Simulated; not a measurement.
A 60-atom cell of (Al,Ga)2O3 started in the corundum structure, site fractions Al 0.500, Ga 0.500, short-range order 0.00 in the first shell of the mixed sites (0 is random, a negative value favours unlike neighbours), space group P1 at the end. The mixed sublattice has 24 sites.

The mixing enthalpy is taken against the end members in the corundum type (which need not be the stable form of Ga2O3), relaxed in the same cell and mesh.

Calculation: PBE (plane waves to 420 eV, PAW). Scalar-relativistic, without spin–orbit coupling; PBE gaps are too small against experiment. Its k-point mesh 3×4×2, Fermi–Dirac width 0.01 eV.

```tsv
cell	energy at zero smearing (eV)
Al2O3	-33417.654
Ga2O3	-111238.884
AlGaO3	-72327.639
```

Task: Work out the mixing enthalpy per mixed site and the interaction parameter Ω of a regular solution.

Result: With x = 12/24 of the second end member, ΔH = [-72327.639 − 12/24 × (-33417.654) − 12/24 × (-111238.884)] / 24 = 26 meV against the separate end members. Ω = ΔH / x(1 − x) = 105 meV.
